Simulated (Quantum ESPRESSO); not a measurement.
Quantum ESPRESSO run on Tl (P6_3/mmc, double-hcp stacking rather than the hcp of ordinary thallium, 8 atoms in the cell): self-consistent single point.

Level of theory: PBE, GBRV 1.5 ultrasoft (PBE) pseudopotentials (plane waves; Quantum ESPRESSO 7.5).

The change in words: 1 x 2 x 1 supercell, mesh divided and rounded up; K_POINTS: automatic 9 9 3 0 0 0 → automatic 9 5 3 0 0 0. Reference geometry:
```
CELL_PARAMETERS angstrom
      3.51601     0.00000     0.00000
     -1.75800     3.04495     0.00000
      0.00000     0.00000    11.28926
ATOMIC_POSITIONS crystal
  Tl 0.00000 0.00000 0.00000
  Tl 0.00000 0.00000 0.50000
  Tl 0.33333 0.66667 0.25000
  Tl 0.66667 0.33333 0.75000
```

Reference input (self-consistent single point, DFT, PBE, plane waves, GBRV 1.5 ultrasoft (PBE) pseudopotentials): ecutwfc = 40 Ry; ecutrho = 200 Ry; occupations = smearing; smearing = fd; degauss = 0.0073499 Ry; potentials = {Tl: tl_pbe_v1.2.uspp.F.UPF}; K_POINTS = automatic 9 9 3 0 0 0; conv_thr = 1e-11 Ry. This run's input differs from it in these lines:

```diff
@@ -11,3 +11,3 @@
     ibrav = 0,
-    nat = 4,
+    nat = 8,
     ntyp = 1,
@@ -26,10 +26,14 @@
 Tl    0.000000000    0.000000000    0.000000000
+Tl    0.000000000    0.500000000    0.000000000
 Tl    0.000000000    0.000000000    0.500000000
-Tl    0.333333333    0.666666667    0.250000000
-Tl    0.666666667    0.333333333    0.750000000
+Tl    0.000000000    0.500000000    0.500000000
+Tl    0.333334000    0.333334000    0.250000000
+Tl    0.333334000    0.833334000    0.250000000
+Tl    0.666666000    0.166666000    0.750000000
+Tl    0.666666000    0.666666000    0.750000000
 K_POINTS automatic
-9 9 3  0 0 0
+9 5 3  0 0 0
 CELL_PARAMETERS angstrom
-   3.516007857     0.000000000     0.000000000
-  -1.758003928     3.044952124     0.000000000
+   3.516008000     0.000000000     0.000000000
+  -3.516008000     6.089904000     0.000000000
    0.000000000     0.000000000    11.289258000
```

Output, abridged:

```
     Self-consistent Calculation

     iteration #  1     ecut=    40.00 Ry     beta= 0.70

---- Real-time Memory Report at c_bands before calling an iterative solver
           545 MiB given to the printing process from OS
           522 MiB allocation reported by mallinfo(arena+hblkhd)
------------------

     Threshold (ethr) on eigenvalues was too large:
     Diagonalizing with lowered threshold

---- Real-time Memory Report at c_bands before calling an iterative solver
           764 MiB given to the printing process from OS
           540 MiB allocation reported by mallinfo(arena+hblkhd)
------------------

   [... lines left out ...]
           797 MiB given to the printing process from OS
           572 MiB allocation reported by mallinfo(arena+hblkhd)
------------------

     negative rho (up, down):  4.300E-01 0.000E+00

     total energy              =   -1159.70913783 Ry
     estimated scf accuracy    <          7.8E-11 Ry

     iteration # 14     ecut=    40.00 Ry     beta= 0.70

---- Real-time Memory Report at c_bands before calling an iterative solver
           799 MiB given to the printing process from OS
           572 MiB allocation reported by mallinfo(arena+hblkhd)
------------------

     negative rho (up, down):  4.300E-01 0.000E+00
     End of self-consistent calculation

     the Fermi energy is     9.9408 ev

!    total energy              =   -1159.70913783 Ry
     estimated scf accuracy    <          7.6E-12 Ry
     smearing contrib. (-TS)   =      -0.01056021 Ry
     internal energy E=F+TS    =   -1159.69857762 Ry

     convergence has been achieved in  14 iterations

     negative rho (up, down):  4.300E-01 0.000E+00

     Forces acting on atoms (cartesian axes, Ry/au):

     atom    1 type  1   force =     0.00000000    0.00000000    0.00000000
     atom    2 type  1   force =     0.00000000    0.00000000    0.00000000
     atom    3 type  1   force =     0.00000000    0.00000000    0.00000000
     atom    4 type  1   force =     0.00000000    0.00000000    0.00000000
     atom    5 type  1   force =     0.00000000    0.00016726    0.00000389
   [... lines left out ...]
     Total force =     0.000337     Total SCF correction =     0.000013
   [... lines left out ...]

     negative rho (up, down):  4.300E-01 0.000E+00
          total   stress  (Ry/bohr**3)                   (kbar)     P=       -5.17
  -0.00005583   0.00000000   0.00000000           -8.21        0.00        0.00
   0.00000000  -0.00002145  -0.00000000            0.00       -3.16       -0.00
   0.00000000  -0.00000000  -0.00002813            0.00       -0.00       -4.14

   JOB DONE.
```

The run converged in 14 iterations. Against the reference run the free energy goes down by 2.7 meV/atom, the pressure moves little (-0.48 to -0.52 GPa) and the largest force goes from 0.000 to 0.004 eV/Å. The crystal is the same in both runs, so these shifts are errors of k-point sampling: halving 9 and rounding up to 5 gives a mesh that isn't equivalent and breaks the hexagonal symmetry. The full log also holds: “c_bands:  1 eigenvalues not converged”.

The starting cell comes from a database of computed structures (which also holds hypothetical and non-ambient phases and stackings), without a prior relaxation at this level. Its lattice was rescaled by a random factor within 2.5 % of one. Spin-orbit coupling is off.

Cost on one core of a shared machine: roughly 10 min.
